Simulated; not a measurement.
The reference is Mg in the hcp (Mg type) structure (space group P6_3/mmc, No. 194; relaxed with 0.1 eV smearing).

```
Mg
1.0
    3.17512     0.00000     0.00000
   -1.58756     2.74974     0.00000
    0.00000     0.00000     5.16281
Mg
2
Cartesian
  1.58756   0.91658   1.29070
  0.00000   1.83316   3.87211
```

Cartesian axes are those of the cell as printed.

Computed with PBEsol, PAW, 420 eV (no spin-orbit coupling).

Perturbation: the cell is compressed by 1.00 % along x with no lateral relaxation, atoms relaxed at fixed cell.

Task: Predict the stress tensor and what it implies for the stiffness.

Result: Stress of the strained cell less that of the base (GPa, compression positive):
```
    0.7     0.0     0.0
    0.0     0.2     0.0
    0.0     0.0     0.2
```

Then −Δσ_ii/ε with ε = -0.0100 gives relaxed-ion elastic constants: C11 ≈ 72 GPa.

No phonon test of stability was made.
